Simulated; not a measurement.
Base system: C in the diamond structure (space group Fd-3m, No. 227; a = 3.572 Å). Axes: x, y, z lie along the cube axes.

The values are results of plane-wave PAW DFT at the PBE level (unnamed code 420 eV), no SOC, earlier PAW set, not measurements.

Strains are applied to the cell and any free atomic positions relax; under biaxial strain the out-of-plane vector relaxes too.

One change was made to it. Results:

```csv
quantity,base,after
energy relative to the base (free energy F),0 meV/atom,+7.2 meV/atom
volume per atom,5.70 Å³,5.84 Å³
```

Question: Which change produced these results?
(A) uniaxial strain ε_yy = −5.05 %
(B) uniaxial strain ε_xx = −2.24 %
(C) biaxial strain +1.00 %, plane normal [001], relaxed out of plane
(D) biaxial strain +2.33 %, plane normal [110], relaxed out of plane
(E) biaxial strain +1.31 %, plane normal [110], relaxed out of plane

Answer: E, biaxial strain +1.31 %, plane normal [110], relaxed out of plane. For comparison, the energy relative to the base in the other runs: uniaxial strain ε_yy = −5.05 % gives +50 meV/atom; uniaxial strain ε_xx = −2.24 % gives +9.6 meV/atom; biaxial strain +1.00 %, plane normal [001], relaxed out of plane gives +4.0 meV/atom; biaxial strain +2.33 %, plane normal [110], relaxed out of plane gives +22 meV/atom.

A biaxial case was relaxed in a doubled cell and then solved in the primitive one. No phonon test of stability was made.
